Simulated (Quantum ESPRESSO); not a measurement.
**Quantum ESPRESSO run on SiTe₂ (P1, 3 atoms in the cell): self-consistent single point**

Method of the run: PBEsol, GBRV 1.5 ultrasoft (PBESOL) pseudopotentials (plane waves; Quantum ESPRESSO 7.5).

Input:

```fortran
&CONTROL
   calculation = 'scf'
   prefix = 'pwscf'
   outdir = './work'
   pseudo_dir = './'
   verbosity = 'high'
   tprnfor = .true.
   tstress = .true.
/
&SYSTEM
   ibrav = 0
   celldm(1) = 7.1818474449
   nat = 3
   ntyp = 2
   ecutwfc = 40
   ecutrho = 200
   occupations = 'smearing'
   smearing = 'marzari-vanderbilt'
   degauss = 0.0036749
/
&ELECTRONS
   conv_thr = 1.0e-11
/
ATOMIC_SPECIES
Si    28.0850  si_pbesol_v1.uspp.F.UPF
Te   127.6000  te_pbesol_v1.uspp.F.UPF
ATOMIC_POSITIONS {alat}
Si    0.0097865000    0.0057114383    0.0008940903
Te   -0.0152650000    0.5809801469    1.4330925688
Te    0.5054795000    0.2793339327    0.4287032395
K_POINTS {automatic}
8 8 4  0 0 0
CELL_PARAMETERS {alat}
   1.0000000000     0.0000000000     0.0000000000
  -0.5000000000     0.8660255179     0.0000000000
   0.0000000000     0.0000000000     1.8626880359
```

Log, with long lists cut:

```
     G-vector sticks info
     --------------------
     sticks:   dense  smooth     PW     G-vecs:    dense   smooth      PW
     Sum         703     571    163                28507    20447    3335

     bravais-lattice index     =            0
     lattice parameter (alat)  =       7.1818  a.u.
     unit-cell volume          =     597.5570 (a.u.)^3
     number of atoms/cell      =            3
     number of atomic types    =            2
     number of electrons       =        16.00
     number of Kohn-Sham states=           12
     kinetic-energy cutoff     =      40.0000  Ry
     charge density cutoff     =     200.0000  Ry
     scf convergence threshold =      1.0E-11
     mixing beta               =       0.7000
     number of iterations used =            8  plain     mixing
     Exchange-correlation= SLA  PW   PSX  PSC
                           (   1   4  10   8   0   0   0)

     crystal axes: (cart. coord. in units of alat)
               a(1) = (   1.000000   0.000000   0.000000 )
               a(2) = (  -0.500000   0.866026   0.000000 )
               a(3) = (   0.000000   0.000000   1.862688 )

     reciprocal axes: (cart. coord. in units 2 pi/alat)
               b(1) = (  1.000000  0.577350 -0.000000 )
               b(2) = (  0.000000  1.154700  0.000000 )
               b(3) = (  0.000000 -0.000000  0.536859 )

     ./si_pbesol_v1.uspp.F.UPF
     Pseudo is Ultrasoft + core correction, Zval =  4.0
     Using radial grid of  899 points,  6 beta functions with:
     Q(r) pseudized with  8 coefficients,  rinner =    0.900   0.900   0.900
                                                       0.900   0.900

     ./te_pbesol_v1.uspp.F.UPF
     Pseudo is Ultrasoft + core correction, Zval =  6.0
     Using radial grid of  891 points,  5 beta functions with:
     Q(r) pseudized with  6 coefficients,  rinner =    1.800   1.800   1.800
                                                       1.800   1.800

     atomic species   valence    mass     pseudopotential
     Si                4.00    28.08500     Si( 1.00)
     Te                6.00   127.60000     Te( 1.00)

     No symmetry found

   Cartesian axes

     site n.     atom                  positions (alat units)
         1        Si     tau(   1) = (   0.0097865   0.0057114   0.0008941  )
         2        Te     tau(   2) = (  -0.0152650   0.5809801   1.4330926  )
         3        Te     tau(   3) = (   0.5054795   0.2793339   0.4287032  )

   Crystallographic axes

     site n.     atom                  positions (cryst. coord.)
         1        Si     tau(   1) = (  0.0130840  0.0065950  0.0004800  )
         2        Te     tau(   2) = (  0.3201640  0.6708580  0.7693680  )
         3        Te     tau(   3) = (  0.6667530  0.3225470  0.2301530  )

     number of k points=   132  Marzari-Vanderbilt smearing, width (Ry)=  0.0037
                       cart. coord. in units 2pi/alat
        k(    1) = (   0.0000000   0.0000000   0.0000000), wk =   0.0078125
        k(    2) = (   0.0000000   0.0000000   0.1342146), wk =   0.0156250
        k(    3) = (   0.0000000   0.0000000  -0.2684293), wk =   0.0078125
   [... 129 lines left out ...]

     Dense  grid:    28507 G-vectors     FFT dimensions: (  36,  36,  64)

     Smooth grid:    20447 G-vectors     FFT dimensions: (  30,  30,  54)

     Initial potential from superposition of free atoms

     starting charge      15.9989, renormalised to      16.0000

     Self-consistent Calculation

     iteration #  1     ecut=    40.00 Ry     beta= 0.70
     Davidson diagonalization with overlap

---- Real-time Memory Report at c_bands before calling an iterative solver
           135 MiB given to the printing process from OS
            85 MiB allocation reported by mallinfo(arena+hblkhd)
------------------
     ethr =  1.00E-02,  avg # of iterations =  2.8

     Threshold (ethr) on eigenvalues was too large:
     Diagonalizing with lowered threshold

     Davidson diagonalization with overlap

---- Real-time Memory Report at c_bands before calling an iterative solver
           200 MiB given to the printing process from OS
            93 MiB allocation reported by mallinfo(arena+hblkhd)
------------------
     ethr =  1.56E-04,  avg # of iterations =  5.4

     total energy              =     -62.41409563 Ry
     estimated scf accuracy    <       0.02901009 Ry

     iteration #  2     ecut=    40.00 Ry     beta= 0.70
     Davidson diagonalization with overlap

---- Real-time Memory Report at c_bands before calling an iterative solver
           206 MiB given to the printing process from OS
            98 MiB allocation reported by mallinfo(arena+hblkhd)
------------------
     ethr =  1.81E-04,  avg # of iterations =  2.2

     total energy              =     -62.41170649 Ry
     estimated scf accuracy    <       0.05087879 Ry

     iteration #  3     ecut=    40.00 Ry     beta= 0.70
     Davidson diagonalization with overlap

---- Real-time Memory Report at c_bands before calling an iterative solver
           207 MiB given to the printing process from OS
            99 MiB allocation reported by mallinfo(arena+hblkhd)
------------------
     ethr =  1.81E-04,  avg # of iterations =  2.0

     total energy              =     -62.42269113 Ry
     estimated scf accuracy    <       0.00224637 Ry

   [... 6 blocks of this kind left out ...]

     iteration # 10     ecut=    40.00 Ry     beta= 0.70
     Davidson diagonalization with overlap

---- Real-time Memory Report at c_bands before calling an iterative solver
           212 MiB given to the printing process from OS
           103 MiB allocation reported by mallinfo(arena+hblkhd)
------------------
     ethr =  4.21E-12,  avg # of iterations =  2.6

     total energy              =     -62.42302255 Ry
     estimated scf accuracy    <          1.1E-11 Ry

     iteration # 11     ecut=    40.00 Ry     beta= 0.70
     Davidson diagonalization with overlap

---- Real-time Memory Report at c_bands before calling an iterative solver
           212 MiB given to the printing process from OS
           103 MiB allocation reported by mallinfo(arena+hblkhd)
------------------
     ethr =  1.00E-13,  avg # of iterations =  4.7

     End of self-consistent calculation

          k = 0.0000 0.0000 0.0000 (  2589 PWs)   bands (ev):

    -7.7957  -5.9251  -0.9012   4.5435   4.8676   5.1433   5.5660   5.6009
     6.4546   8.6268   8.7213   9.0933

     occupation numbers
     1.0000   1.0000   1.0000   1.0000   1.0000   1.0000   0.8204   0.3229
     0.0000   0.0000   0.0000   0.0000

          k = 0.0000 0.0000 0.1342 (  2541 PWs)   bands (ev):

    -7.7609  -6.0218  -0.5849   3.6592   4.8527   5.1331   5.5928   5.6209
     7.0070   8.5436   8.6513   9.0094

     occupation numbers
     1.0000   1.0000   1.0000   1.0000   1.0000   1.0000   0.4294   0.1295
     0.0000   0.0000   0.0000   0.0000

   [... 130 blocks of this kind left out ...]

     the Fermi energy is     5.5949 ev

!    total energy              =     -62.42302255 Ry
     estimated scf accuracy    <          3.1E-12 Ry
     smearing contrib. (-TS)   =       0.00000370 Ry
     internal energy E=F+TS    =     -62.42302625 Ry

     The total energy is F=E-TS. E is the sum of the following terms:
     one-electron contribution =       3.94493286 Ry
     hartree contribution      =       5.27467678 Ry
     xc contribution           =     -32.91989646 Ry
     ewald contribution        =     -38.72273943 Ry

     convergence has been achieved in  11 iterations

     Forces acting on atoms (cartesian axes, Ry/au):

     atom    1 type  1   force =    -0.00674730   -0.00235462    0.00023924
     atom    2 type  2   force =     0.00745017   -0.00220149    0.00402398
     atom    3 type  2   force =    -0.00070287    0.00455611   -0.00426322

     Total force =     0.012927     Total SCF correction =     0.000004

          total   stress  (Ry/bohr**3)                   (kbar)     P=      -20.83
  -0.00015952  -0.00001372  -0.00004026          -23.47       -2.02       -5.92
  -0.00001372  -0.00017781   0.00003367           -2.02      -26.16        4.95
  -0.00004026   0.00003367  -0.00008738           -5.92        4.95      -12.85

   JOB DONE.
```

The run converged in 11 iterations.

The starting cell comes from a database of computed structures (which also holds hypothetical and non-ambient phases and stackings), without a prior relaxation at this level. Its atoms were displaced at random from the sites of space group no. 164. The run gives no clean gap (levels at the Fermi energy touch, overlap or are partly filled at this smearing), which alone does not show that the compound is a metal.

Cost on one core of a shared machine: roughly 80 s.
